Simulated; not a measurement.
Ga(P,As): Ga2AsP

A 32-atom cell of Ga(P,As) started in the zinc blende structure, site fractions P 0.500, As 0.500, short-range order -0.33 in the first shell of the mixed sites (0 is random, a negative value favours unlike neighbours), space group P-4m2 at the end, an ordered arrangement that its symmetry holds.

The mixing enthalpy is taken against the end members in the zinc blende type, relaxed in the same cell and mesh.

Method: PBE (plane waves to 420 eV, PAW). No spin–orbit coupling; PBE gaps are too small against experiment. Its k-point mesh 3×3×3, Fermi–Dirac width 0.01 eV.

| Quantity | Value |
|---|---|
| volume per atom | 22.21 Å³ |
| As–Ga bonds | 2.464 Å on average, from 2.464 to 2.464 (32) |
| Ga–P bonds | 2.405 Å on average, from 2.405 to 2.405 (32) |
| mixing enthalpy per site of the mixed sublattice | 18 meV |
| departure of the mean lattice parameter from Vegard's line | under 0.15 %, inside the noise of the relaxations |
| PBE gap over the mesh and listed points off it | 0.82 eV |

```
CELL_PARAMETERS angstrom
     -5.62120     5.62326     5.62120
      5.62120    -5.62326     5.62120
      5.62120     5.62326    -5.62120
ATOMIC_POSITIONS crystal
  Ga 0.99544 0.25000 0.74544
  Ga 0.00456 0.50000 0.50456
  Ga 0.99544 0.75000 0.24544
  Ga 0.25456 0.00000 0.75456
  Ga 0.00456 0.00000 0.00456
  Ga 0.24544 0.25000 0.49544
  Ga 0.25456 0.50000 0.25456
  Ga 0.49544 0.75000 0.74544
  Ga 0.24544 0.75000 0.99544
  Ga 0.50456 0.00000 0.50456
  Ga 0.49544 0.25000 0.24544
  Ga 0.75456 0.50000 0.75456
  Ga 0.50456 0.50000 0.00456
  Ga 0.74544 0.75000 0.49544
  Ga 0.75456 0.00000 0.25456
  Ga 0.74544 0.25000 0.99544
  As 0.25000 0.50000 0.00000
  P  0.25000 0.75000 0.75000
  As 0.25000 0.00000 0.50000
  P  0.50000 0.25000 0.00000
  P  0.25000 0.25000 0.25000
  As 0.50000 0.50000 0.75000
  P  0.50000 0.75000 0.50000
  As 0.75000 0.00000 0.00000
  As 0.50000 0.00000 0.25000
  P  0.75000 0.25000 0.75000
  As 0.75000 0.50000 0.50000
  P  0.00000 0.75000 0.00000
  P  0.75000 0.75000 0.25000
  As 0.00000 0.00000 0.75000
  P  0.00000 0.25000 0.50000
  As 0.00000 0.50000 0.25000
```
